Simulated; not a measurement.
Take an 8-atom supercell of Ir in the fcc (Cu type) structure (space group Fm-3m, No. 225; a = 3.844 Å) at its relaxed geometry as the base.

Calculations: r2SCAN (plane waves to 500 eV, PAW, without spin-orbit coupling).

Base values:

Pressure: 0.3 GPa

Now apply this change: a neutral H interstitial (started 1.92 Å from the nearest host atom), atoms relaxed at fixed cell, starting from a slightly rattled geometry.

Question: Estimate the effect on the pressure and final site of the added atom.

Answer: The pressure increases by 8.6 GPa to 8.9 GPa; the final site of the added atom amounts to 6 Ir at 1.95 Å (octahedral).

In so small a cell the defect repeats every few ångströms: this is an ordered compound, not a dilute defect. The final runs are not spin-polarised. The defect cell is not spin-polarised.

The program is a code for electronic structure.
